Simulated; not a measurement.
Start from YN in the rock salt structure (space group Fm-3m, No. 225; a = 4.9058 Å). Axes: x, y, z lie along the cube axes.

Level of theory: PBE, spin-orbit coupling left out.

For the base:

The valley order is X along ⟨100⟩ 0.21 eV and the valence-band top at Γ comes out as 0.00, 0.00, 0.00 eV.

Now apply this change: tensile biaxial strain of 1.00 % in the plane normal to [001], as in epitaxy on a mismatched substrate; the out-of-plane cell vector and the atoms relax.

Problem. Estimate the effect on the valley order, in-plane stress, valence-band top at Γ and out-of-plane strain.

Solution. The valley order (the lowest conduction-band minima on the path, energy above the VBM, named in the base's zone) changes from X along ⟨100⟩ 0.21 eV to X along [001] 0.17 eV; X along [100] 0.21 eV; the mean in-plane stress (compression positive) comes out as -3.3 GPa; the valence-band top at Γ (three highest levels, from the VBM) becomes 0.00, -0.06, -0.06 eV (base: 0.00, 0.00, 0.00 eV); the out-of-plane strain comes out as -0.51 %.

The levels and masses belong to the bands next to the band gap. Whether these cells are dynamically stable was not tested.
